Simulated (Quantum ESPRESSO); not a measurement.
**Quantum ESPRESSO run on Ni5O6 (C2/m, 11 atoms in the cell): self-consistent single point**

Method of the run: PBEsol+U, PSlibrary PAW (PBE) pseudopotentials (plane waves; Quantum ESPRESSO).

The input file:

```fortran
&CONTROL
    calculation = 'scf'
    prefix = 'run'
    outdir = './tmp'
    pseudo_dir = './'
    tprnfor = .true.
    tstress = .true.
/
&SYSTEM
    ibrav = 0
    nat = 11
    ntyp = 2
    ecutwfc = 55
    ecutrho = 330
    occupations = 'smearing'
    smearing = 'fd'
    degauss = 0.0036749
    nspin = 2
    starting_magnetization(1) = 0.200
    input_dft = 'pbesol'
/
&ELECTRONS
    conv_thr = 1e-10
    mixing_beta = 0.4
/
ATOMIC_SPECIES
Ni    58.6934  Ni.pbe-n-kjpaw_psl.1.0.0.UPF
O     15.9990  O.pbe-n-kjpaw_psl.0.1.UPF
CELL_PARAMETERS {bohr}
   4.8015767642    -8.1963563635     0.0000000000
   4.8015767642     8.1963563635     0.0000000000
  -3.3665414218     0.0000000000     8.9417021416
ATOMIC_POSITIONS {bohr}
Ni    0.0000000000    0.0000000000    0.0000000000
Ni    4.8015767642   -2.6298829028    0.0000000000
Ni    4.8015767642    2.6298829028    0.0000000000
Ni    3.1183060532   -5.4515605445    4.4708510708
Ni    3.1183060532    5.4515605445    4.4708510708
O     4.8704587749   -3.0177344859    6.8320863553
O     1.3661533316    3.0177344859    2.1096157863
O     1.3661533316   -3.0177344859    2.1096157863
O     4.8704587749    3.0177344859    6.8320863553
O    -0.2243611351    0.0000000000    6.9130981767
O     6.4609732416    0.0000000000    2.0286039649
K_POINTS {automatic}
4 4 4  0 0 0
HUBBARD {ortho-atomic}
U Ni-3d 6.2
```

Log, with long lists cut:

```
     file Ni.pbe-n-kjpaw_psl.1.0.0.UPF: wavefunction(s)  4S 3D renormalized
     file O.pbe-n-kjpaw_psl.0.1.UPF: wavefunction(s)  2P renormalized

     Message from routine setup:
     using ibrav=0 with symmetry is DISCOURAGED, use correct ibrav instead
     G-vector sticks info
     --------------------
     sticks:   dense  smooth     PW     G-vecs:    dense   smooth      PW
     Sum        2069    1385    433                71279    38809    6803

     bravais-lattice index     =            0
     lattice parameter (alat)  =       9.4992  a.u.
     unit-cell volume          =     703.8091 (a.u.)^3
     number of atoms/cell      =           11
     number of atomic types    =            2
     number of electrons       =        86.00
     number of Kohn-Sham states=           52
     kinetic-energy cutoff     =      55.0000  Ry
     charge density cutoff     =     330.0000  Ry
     scf convergence threshold =      1.0E-10
     mixing beta               =       0.4000
     number of iterations used =            8  plain     mixing
     Exchange-correlation= PBESOL
                           (   1   4  10   8   0   0   0)
     Hubbard projectors: ortho-atomic
     Hubbard parameters of DFT+U (Dudarev formulation) in eV:
     U(Ni-3d) =  6.2000

     crystal axes: (cart. coord. in units of alat)
               a(1) = (   0.505470  -0.862844   0.000000 )
               a(2) = (   0.505470   0.862844   0.000000 )
               a(3) = (  -0.354401   0.000000   0.941308 )

     reciprocal axes: (cart. coord. in units 2 pi/alat)
               b(1) = (  0.989178 -0.579479  0.372425 )
               b(2) = (  0.989178  0.579479  0.372425 )
               b(3) = ( -0.000000  0.000000  1.062352 )

     ./Ni.pbe-n-kjpaw_psl.1.0.0.UPF
     Pseudo is Projector augmented-wave + core cor, Zval = 10.0
     Shape of augmentation charge: PSQ
     Using radial grid of 1195 points,  6 beta functions with:
   [... lines left out ...]

     number of k points=    24  Fermi-Dirac smearing, width (Ry)=  0.0037
                       cart. coord. in units 2pi/alat
        k(    1) = (   0.0000000   0.0000000   0.0000000), wk =   0.0156250
        k(    2) = (   0.0000000   0.0000000   0.2655879), wk =   0.0312500
        k(    3) = (   0.0000000   0.0000000  -0.5311758), wk =   0.0156250
   [... 21 lines left out ...]

     Dense  grid:    71279 G-vectors     FFT dimensions: (  60,  60,  60)

     Smooth grid:    38809 G-vectors     FFT dimensions: (  45,  45,  45)

     Initial potential from superposition of free atoms

     starting charge      85.9988, renormalised to      86.0000

     STARTING HUBBARD OCCUPATIONS:

     =================== HUBBARD OCCUPATIONS ===================
     ------------------------ ATOM    1 ------------------------
     Tr[ns(  1)] (up, down, total) =   5.00000  3.00000  8.00000
     Atomic magnetic moment for atom   1 =   2.00000
     SPIN  1
     eigenvalues:
       1.000  1.000  1.000  1.000  1.000
     SPIN  2
     eigenvalues:
       0.600  0.600  0.600  0.600  0.600
   [... 4 blocks of this kind left out ...]

     Number of occupied Hubbard levels =   40.0000

     Atomic wfc used for Hubbard projectors are orthogonalized
     Self-consistent Calculation

     iteration #  1     ecut=    55.00 Ry     beta= 0.40
     Davidson diagonalization with overlap
     ethr =  1.00E-02,  avg # of iterations =  2.2

     =================== HUBBARD OCCUPATIONS ===================
     ------------------------ ATOM    1 ------------------------
     Tr[ns(  1)] (up, down, total) =   4.98383  3.14089  8.12472
     Atomic magnetic moment for atom   1 =   1.84294
     SPIN  1
     eigenvalues:
       0.996  0.997  0.997  0.997  0.998
     SPIN  2
     eigenvalues:
       0.312  0.331  0.777  0.805  0.915
   [... 4 blocks of this kind left out ...]

     Number of occupied Hubbard levels =   40.5084

     total energy              =   -1160.93213571 Ry
     estimated scf accuracy    <       1.21007576 Ry

     total magnetization       =    11.86 Bohr mag/cell
     absolute magnetization    =    11.86 Bohr mag/cell

     iteration #  2     ecut=    55.00 Ry     beta= 0.40
     Davidson diagonalization with overlap
     ethr =  1.41E-03,  avg # of iterations =  2.0

   [... lines left out ...]

     total energy              =   -1161.85585625 Ry
     estimated scf accuracy    <          1.1E-10 Ry

     total magnetization       =     8.00 Bohr mag/cell
     absolute magnetization    =     8.43 Bohr mag/cell

     iteration # 28     ecut=    55.00 Ry     beta= 0.40
     Davidson diagonalization with overlap
     ethr =  1.24E-13,  avg # of iterations =  1.9

     Magnetic moment per site  (integrated on atomic sphere of radius R)
     atom   1 (R=0.155)  charge=  7.2676  magn=  1.5927
     atom   2 (R=0.155)  charge=  7.2666  magn=  1.3475
     atom   3 (R=0.155)  charge=  7.2666  magn=  1.3475
     atom   4 (R=0.155)  charge=  7.2500  magn=  1.5945
     atom   5 (R=0.155)  charge=  7.2500  magn=  1.5945
     atom   6 (R=0.155)  charge=  5.2086  magn=  0.0259
     atom   7 (R=0.155)  charge=  5.2086  magn=  0.0259
     atom   8 (R=0.155)  charge=  5.2086  magn=  0.0259
     atom   9 (R=0.155)  charge=  5.2086  magn=  0.0259
     atom  10 (R=0.155)  charge=  5.2129  magn= -0.0435
     atom  11 (R=0.155)  charge=  5.2129  magn= -0.0435
     End of self-consistent calculation

     =================== HUBBARD OCCUPATIONS ===================
     ------------------------ ATOM    1 ------------------------
     Tr[ns(  1)] (up, down, total) =   4.94222  3.28737  8.22959
     Atomic magnetic moment for atom   1 =   1.65485
     SPIN  1
     eigenvalues:
       0.973  0.984  0.994  0.995  0.997
     SPIN  2
     eigenvalues:
       0.124  0.181  0.994  0.994  0.995
   [... 4 blocks of this kind left out ...]

     Number of occupied Hubbard levels =   41.0530

 ------ SPIN UP ------------

          k = 0.0000 0.0000 0.0000 (  4859 PWs)   bands (ev):

    -9.9557  -8.4716  -8.3917  -8.2621  -8.2194  -8.1910   1.2799   1.4790
     1.9637   2.1395   2.2154   2.3534   2.3891   2.4013   2.6854   2.7532
     2.9166   2.9715   3.0982   3.1359   3.4127   3.9191   4.1623   4.2149
     4.2866   4.3767   4.5051   4.5307   4.6491   4.6850   4.6861   5.7386
     5.7534   6.0541   6.2567   6.3761   6.5127   6.6351   6.7092   7.3338
     7.6939   7.8624   8.0356   8.4674   8.5342   8.6923   9.6212   9.7206
     9.9927  13.0900  16.9597  19.3295

          k = 0.0000 0.0000 0.2656 (  4860 PWs)   bands (ev):

    -9.7843  -8.6008  -8.3950  -8.3104  -8.2662  -8.2149   1.5745   1.7537
     2.0187   2.1200   2.1859   2.1931   2.4164   2.5843   2.6868   2.6885
     2.9187   2.9281   3.0763   3.1645   3.3362   3.9392   4.0739   4.0944
     4.3038   4.3599   4.5056   4.5186   4.5985   4.6855   4.7316   5.7730
     5.8591   5.9126   6.1860   6.3024   6.3733   6.7751   6.8484   7.1031
     7.2426   7.7940   8.2350   8.3147   8.8530   8.8588   9.3076   9.6076
     9.9010  14.0393  16.7856  19.0938

   [... 22 blocks of this kind left out ...]

 ------ SPIN DOWN ----------

          k = 0.0000 0.0000 0.0000 (  4859 PWs)   bands (ev):

    -9.9005  -8.4002  -8.2146  -7.9499  -7.9486  -7.8852   1.6427   2.0991
     2.9317   3.0222   3.0334   3.6772   3.8210   4.0034   4.1304   4.6436
     4.8151   5.2369   5.4011   5.4618   5.6199   5.6491   5.9576   6.0536
     6.2101   6.2211   6.3527   6.4181   6.6670   6.6827   6.7011   6.8488
   [... lines left out ...]
     the Fermi energy is     9.3879 ev
!    total energy              =   -1161.85585625 Ry
     total magnetization       =     8.00 Bohr mag/cell
   [... lines left out ...]
     absolute magnetization    =     8.43 Bohr mag/cell

     convergence has been achieved in  28 iterations

     Forces acting on atoms (cartesian axes, Ry/au):

     atom    1 type  1   force =     0.00000000    0.00000000    0.00000000
     atom    2 type  1   force =     0.00000000    0.00587861    0.00000000
     atom    3 type  1   force =     0.00000000   -0.00587861    0.00000000
     atom    4 type  1   force =     0.00000000    0.00063133    0.00000000
     atom    5 type  1   force =     0.00000000   -0.00063133    0.00000000
     atom    6 type  2   force =    -0.00424392    0.01283741   -0.00601117
     atom    7 type  2   force =     0.00424392   -0.01283741    0.00601117
     atom    8 type  2   force =     0.00424392    0.01283741    0.00601117
     atom    9 type  2   force =    -0.00424392   -0.01283741   -0.00601117
     atom   10 type  2   force =    -0.00053570    0.00000000   -0.00868250
     atom   11 type  2   force =     0.00053570    0.00000000    0.00868250

     Total force =     0.033122     Total SCF correction =     0.000006

          total   stress  (Ry/bohr**3)                   (kbar)     P=       57.13
   0.00034340   0.00000000   0.00007445           50.52        0.00       10.95
   0.00000000   0.00042087  -0.00000000            0.00       61.91       -0.00
   0.00007445   0.00000000   0.00040091           10.95        0.00       58.98

   JOB DONE.
```

The run converged in 28 iterations.

The starting cell comes from a database of computed structures (which also holds hypothetical and non-ambient phases and stackings), without a prior relaxation at this level. The magnetic order is the one reached from the typed start; others were not searched systematically. With U or open f shells several self-consistent states can exist. With a pressure of about 6 GPa the cell is away from its equilibrium volume at this level. The off-diagonal (shear) stress in the log is not reliable, owing to a known fault in the shear stress of such PAW runs.

Cost on one core of a shared machine: roughly 10 min.
